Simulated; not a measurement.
A structure of (SrTiO3)1/(BaTiO3)2 cubic perovskite (001) superlattice on SrTiO3 (BaTiO3 held in this type, which need not be the stable form; untilted and non-polar, as the cell's symmetry holds it, where a distortion can lie lower) off equilibrium:

```xyz
15
Lattice="3.9365 0.0000 0.0000 0.0000 3.9365 0.0000 0.0000 0.0000 12.1491" Properties=species:S:1:pos:R:3 pbc="T T T"
Sr     0.0000     0.0000     0.0000
O      1.9682     1.9682     0.0000
Ti     1.9682     1.9682     1.9682
O      1.9682     0.0000     1.9682
O      0.0000     1.9682     1.9682
Ba     0.0000     0.0000     4.0214
O      1.9682     1.9682     4.0214
Ti     1.9682     1.9682     6.0746
O      1.9682     0.0000     6.0746
O      0.0000     1.9682     6.0746
Ba     0.0000     0.0000     8.1277
O      1.9682     1.9682     8.1277
Ti     1.9682     1.9682    10.1809
O      1.9682     0.0000    10.1809
O      0.0000     1.9682    10.1809
```

Computed with PBE (plane waves to 420 eV, PAW). No spin–orbit coupling; the runs are not spin-polarised. Its k-point mesh 6×6×2, Fermi–Dirac width 0.01 eV.

What forces act on the atoms (eV/Å, in the order given), and what is the pressure?


```csv
atom,Fx,Fy,Fz
Sr1,0.000,0.000,0.000
O2,0.000,0.000,0.000
Ti3,0.000,0.000,0.297
O4,0.000,0.000,-0.211
O5,0.000,0.000,-0.211
Ba6,0.000,0.000,0.045
O7,0.000,0.000,0.081
Ti8,0.000,0.000,0.000
O9,0.000,0.000,0.000
O10,0.000,0.000,0.000
Ba11,0.000,0.000,-0.045
O12,0.000,0.000,-0.081
Ti13,0.000,0.000,-0.297
O14,0.000,0.000,0.211
O15,0.000,0.000,0.211
```

Pressure: 2.59 GPa.
